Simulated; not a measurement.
Terminations of the (100) surface of germanium, measured from the surface '1 pair of surface atoms bonded, H on every dangling bond'. Atoms come from or go to: B: alpha boron, Cl: ½ Cl2(g), F: ½ F2(g), Ga: alpha gallium, Ge: germanium, H: ½ H2(g), P: black phosphorus, Sb: rhombohedral Sb, Si: silicon, Sn: beta tin. ΔE is the energy of forming the row's surface from that one (negative: more stable at these reservoirs); the vacuum level's shift is aligned on the shared bottom. No zero-point or thermal terms. These are constructed structures in small cells; real faces may alloy, dewet or reconstruct in larger ones, and not all known structures of the face are among them. Slabs of about 17 Å with all that they carry, Fermi-Dirac smearing of 0.025 eV. Bottom of the slabs: built like the top, H on every dangling bond, free. Relaxed from the named starts with such symmetry as they have, on meshes of like density; energies extrapolated to zero smearing; no spin-orbit coupling, no U. Spin-polarised runs, if any, are marked in brackets, and their order is one that fits the cell; the others ran without spin. Where a second, spin-polarised start was run, the lower counts. A dash marks a value that is undefined for that row (no clear gap, or no work function of a gapped slab) or was not read reliably on its mesh.

These are PBE (plane waves to 420 eV, PAW) values and carry that method's errors.

```tsv
surface	atoms added per 1x1	ΔE per 1x1 (eV)	shift of the vacuum level (eV)	work function (eV)
1 pair of surface atoms bonded, B on one of 2 atoms of the third shell, Cl on every dangling bond [spin start, no net moment]	+0.5 B, +1 Cl, -0.5 Ge, -1 H	(withheld)	1.65	6.33
1 pair of surface atoms bonded, Sb on one of 2 atoms under the surface, H on every dangling bond (like top atoms buckled by 0.6 Å) [spin start, no net moment]	-0.5 Ge, +0.5 Sb	0.35	-0.25	3.89
1 pair of surface atoms bonded, H on every dangling bond	none	0.00	0.00	–
1 pair of surface atoms bonded, P on one of 2 atoms under the surface, H on every dangling bond (like top atoms buckled by 0.5 Å) [spin start, no net moment]	-0.5 Ge, +0.5 P	0.20	-0.47	3.52
1 pair of surface atoms bonded, Si on one of 2 surface atoms, Cl on every dangling bond	+1 Cl, -0.5 Ge, -1 H, +0.5 Si	-1.53	1.26	–
1 pair of surface atoms bonded, Ga on one of 2 atoms of the third shell, Cl on every dangling bond [spin start, no net moment]	+1 Cl, +0.5 Ga, -0.5 Ge, -1 H	-1.30	1.67	6.34
1 pair of surface atoms bonded, Si on one of 2 atoms of the third shell, no caps	-0.5 Ge, -1 H, +0.5 Si	0.58	0.04	–
1 pair of surface atoms bonded, P on one of 2 atoms under the surface, no caps [spin start, no net moment]	-0.5 Ge, -1 H, +0.5 P	(withheld)	0.08	4.41
1 pair of surface atoms bonded, Sn on one of 2 atoms under the surface, no caps	-0.5 Ge, -1 H, +0.5 Sn	0.50	-0.08	–
1 pair of surface atoms bonded, Sb on one of 2 atoms under the surface, no caps [spin start, no net moment]	-0.5 Ge, -1 H, +0.5 Sb	0.50	0.13	4.44
1 pair of surface atoms bonded, F on every dangling bond	+1 F, -1 H	(withheld)	2.38	–
1 pair of surface atoms bonded, Sb on one of 2 surface atoms, no caps [spin, 0.3 μB a cell]	-0.5 Ge, -1 H, +0.5 Sb	0.25	0.13	4.59
```

Task: What belongs in the gaps?

Result: 
- 1 pair of surface atoms bonded, B on one of 2 atoms of the third shell, Cl on every dangling bond [spin start, no net moment], ΔE per 1x1 (eV): -0.50
- 1 pair of surface atoms bonded, P on one of 2 atoms under the surface, no caps [spin start, no net moment], ΔE per 1x1 (eV): 0.41
- 1 pair of surface atoms bonded, F on every dangling bond, ΔE per 1x1 (eV): -2.97
